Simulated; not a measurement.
Base system: BP in the zinc blende structure (space group F-43m, No. 216; a = 4.520 Å). Axes: x, y, z lie along the cube axes.

It is then changed as follows: the cell is compressed by 5.10 % along z with no lateral relaxation; the atoms relax in the strained cell.

Levels (PAW): PBEsol (420 eV, spin-orbit coupling left out); r2SCAN (500 eV, spin-orbit coupling left out); HSE06 (420 eV, scalar-relativistic without spin-orbit coupling).

One geometry, relaxed with PBEsol, under each level:

| level | band gap | lowest conduction level above the VBM at special points | electron mass | hole mass | pressure |
|---|---|---|---|---|---|
| PBEsol | 0.25 eV | M 0.38 eV; X 0.98 eV; S 1.04 eV; S₀ 1.04 eV | 1.2 mₑ along k, 0.22 mₑ across (off the special points) | 0.39 mₑ along z, 0.22 mₑ across (at Γ) | 96.9 kbar |
| r2SCAN | 0.49 eV | M 0.61 eV; X 1.24 eV; S 1.33 eV; S₀ 1.33 eV | 1.2 mₑ along k, 0.22 mₑ across (off the special points) | 0.37 mₑ along z, 0.21 mₑ across (at Γ) | 119.8 kbar |
| HSE06 | 1.04 eV | M 1.17 eV; X 1.80 eV; S 1.89 eV; Γ 3.91 eV | – | – | – |

Single points use the geometry relaxed with PBEsol. Their cutoffs differ, which shifts pressures a little. HSE06 gaps are upper bounds (no full band path). Masses are band curvatures over ±0.01 Å⁻¹ around the edge. Along k means along the line from Γ to the band edge. No phonon test of stability was made. A zero or small gap of BP under uniaxial strain ε_zz = −5.10 % can be the functional's error rather than a property of the material. Labels are those of the standard path for the cell's own space group.
